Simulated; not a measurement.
Starting geometry of a relaxation of a model of amorphous C₄₈, as a machine-learned potential (CHGNet) and a short ab initio anneal left it, thermal displacements included (the thermostat lags, so the frame can be far hotter than the set 300 K). It is a model cell: composition and starting density were chosen by hand, and all elements were melted together.

```
C
1.0
    7.33589     0.00000     0.00000
    0.00000     7.33589     0.00000
    0.00000     0.00000     7.33589
C
48
Cartesian
  4.02545   6.44248   1.47736
  5.38769   1.50229   6.30757
  2.83320   6.15308   1.87213
  0.34776   3.02024   6.67062
  7.03578   5.55275   4.85063
  5.67410   4.14906   3.32184
  3.71185   3.46048   1.60790
  3.62078   3.74862   4.02018
  0.61298   5.16334   2.68245
  1.12403   2.63926   4.42224
  5.16427   7.25116   3.71962
  5.95122   0.08732   1.35407
  3.75645   4.14730   5.42350
  0.54370   6.35416   7.14384
  3.27424   1.54412   0.10348
  6.49532   1.32183   5.45410
  4.39306   3.68429   2.80262
  5.02050   4.85570   5.64030
  2.96044   6.30708   3.41340
  5.17344   6.83101   2.38930
  7.13467   3.92110   1.16479
  6.48272   3.22947   0.03848
  4.17122   2.41935   0.68884
  4.88768   6.80020   0.18548
  5.93358   4.76141   4.48374
  0.39642   5.38215   1.09077
  1.88469   6.49174   4.30963
  2.00966   1.01543   0.45755
  5.46949   5.74476   6.64651
  2.27902   3.72559   1.28070
  6.89496   5.93424   6.24535
  1.93350   5.00582   1.83798
  3.94215   6.85695   4.11541
  6.93536   0.99923   1.66712
  4.20337   0.69117   6.59113
  0.89849   1.66182   1.17614
  0.37073   2.18028   5.51765
  3.50148   0.05339   5.43702
  6.84983   1.36692   3.01038
  6.10906   0.95736   4.07319
  7.10904   3.79434   2.61497
  2.45797   3.59684   4.76599
  2.16616   7.17963   5.56317
  1.06817   3.08364   0.66223
  1.70979   7.06515   6.90453
  0.70409   5.93878   4.05470
  0.42215   2.58396   3.19120
  5.36038   2.40298   7.27560
```

Level of theory: PBE-D3(BJ), scalar-relativistic without spin-orbit coupling (plane waves to 420 eV, PAW). Sampling: one k-point at (1/4, 1/4, 1/4); Fermi-Dirac width 0.05 eV; no spin polarisation. One k-point is coarse where levels lie close to the Fermi energy, as here: forces can move by some tenths of an eV/Å on a denser mesh. The cell may change its volume, not its shape.

Cut-offs for bonds: C-C 1.76 Å.

### Question
What does the relaxation do?

### Answer
The energy falls by 230 meV/atom in 21 steps, and the largest force component goes from 6.54 to 0.009 eV/Å. The calculation finished and met its thresholds. The volume changes by +3.0 %, to 406.7 Å³ (the energy change holds a step of up to some meV/atom where a fresh plane-wave basis is taken at the new cell). Stress components of up to 8.0 GPa stay. Mean coordination at one set of cut-offs (metal atoms count anions alone where O, N, F or Cl are present): C 3.17 to 3.12.

### Question
How do the atoms move (Å, apart from the cell's own change and a common shift)?

### Answer

```tsv
atom	dx	dy	dz
C24	0.35	-0.56	0.33
C33	-0.14	0.55	-0.06
C11	-0.14	0.48	-0.22
C20	-0.10	0.41	-0.16
C35	-0.13	0.30	-0.31
C16	-0.15	0.35	-0.20
C19	-0.16	0.38	-0.03
C36	0.16	-0.23	-0.16
C28	0.06	-0.27	-0.10
C3	0.11	-0.09	0.25
C14	0.01	-0.27	0.07
C38	-0.11	0.23	-0.08
C34	0.24	-0.11	-0.01
C29	0.05	-0.24	0.07
C4	0.01	-0.18	0.16
C13	-0.15	0.03	-0.18
C39	0.19	0.13	-0.05
C44	0.15	-0.12	0.14
C7	-0.06	-0.21	0.06
C18	-0.21	-0.04	-0.02
C12	0.17	-0.13	-0.05
C40	0.02	0.17	-0.12
C26	0.18	-0.08	0.03
C21	0.18	-0.08	0.05
C10	0.03	0.15	0.12
C1	0.16	-0.08	0.07
C15	0.06	-0.17	-0.02
C22	0.05	-0.06	0.17
C46	-0.07	-0.15	-0.07
C31	-0.02	-0.18	0.03
C37	-0.10	0.13	0.04
C2	-0.06	0.14	-0.08
C43	-0.02	-0.16	0.01
C25	-0.16	0.01	0.04
C30	0.10	-0.03	0.13
C8	-0.13	0.04	-0.09
C47	0.03	0.11	0.11
C45	-0.10	-0.09	-0.05
C42	-0.07	-0.09	-0.08
C27	-0.13	-0.02	0.00
C48	0.01	0.06	0.11
C41	0.02	0.11	0.06
C5	-0.08	-0.07	0.04
C23	-0.04	-0.09	0.05
C17	-0.01	0.05	0.05
C6	0.02	-0.02	-0.05
C32	-0.03	0.01	-0.01
C9	0.01	-0.02	0.02
```
